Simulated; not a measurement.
```xyz
40
Lattice="0.0027 -6.1009 -4.7256 -5.3072 3.0638 -4.7399 5.2760 3.0426 -4.7186" Properties=species:S:1:pos:R:3 pbc="T T T"
Ga     2.5952     1.5699    -7.4704
Sc    -2.6569     1.5159    -7.4101
Sc    -0.0125    -3.0339    -7.4408
Sc    -0.0278    -0.0016   -12.1212
Sc    -2.6579    -1.5146    -6.7502
Sc     2.6521    -1.4812    -6.7412
Sc     0.0124     3.0412    -6.7919
Sc    -0.0407    -0.0363    -2.0199
Sc     2.6691     1.4939    -4.4494
Ga    -2.6735     1.5188    -4.4222
Sc    -0.0174    -3.0521    -4.4048
Ga     0.0039     0.0555    -9.1355
Sc    -2.6342    -1.5234    -9.7787
Sc     2.5989    -1.5148    -9.7687
Ga     0.0067     3.0309    -9.7572
Sc    -0.0476     0.0169    -5.0528
O     -1.6047     0.0342   -10.6343
O     -1.5879    -3.0428    -5.9209
O     -4.2723     1.4867    -5.8406
O      1.0994     1.4745    -5.9699
O      1.5350    -0.0211    -3.5350
O      1.6296     3.0659    -8.2966
O      4.2009    -1.5477    -8.2783
O     -1.0024    -1.4151    -8.2829
O      0.7905    -4.4463    -5.9134
O      0.7301    -1.3435   -10.5930
O      3.5503     0.1334    -5.8663
O     -1.8986     0.1754    -5.9050
O     -0.7802     4.3934    -8.2754
O     -0.8823     1.4006    -3.5921
O     -3.4748    -0.1809    -8.2595
O      1.8066    -0.0477    -8.2688
O     -1.8583     2.8680    -5.9185
O      3.3565     2.8926    -5.9449
O      0.7542     1.4072   -10.5776
O      0.7873    -1.6749    -5.8847
O      1.8478    -2.8967    -8.2808
O     -3.3946    -2.9621    -8.2780
O     -0.8998    -1.3857    -3.5291
O     -0.7735     1.6579    -8.3215
```

Calculation: PBE (plane waves to 420 eV, PAW). No spin–orbit coupling; PBE gaps are too small against experiment. Its k-point mesh 3×3×3, Fermi–Dirac width 0.01 eV.

Question: Give the composition and order of this alloy cell, and its volume, bond lengths and gap.

Answer: A 40-atom cell of (Ga,Sc)2O3 started in the corundum structure, site fractions Ga 0.250, Sc 0.750, short-range order 0.00 in the first shell of the mixed sites (0 is random, a negative value favours unlike neighbours), space group P1 at the end.
* **volume per atom**: 11.45 Å³
* **O–Sc bonds**: 2.134 Å on average, from 2.036 to 2.290 (72)
* **Ga–O bonds**: 2.057 Å on average, from 1.945 to 2.199 (23; one Ga atom's sixth, longer contact is left out)
* **PBE gap over the mesh and listed points off it**: 4.04 eV
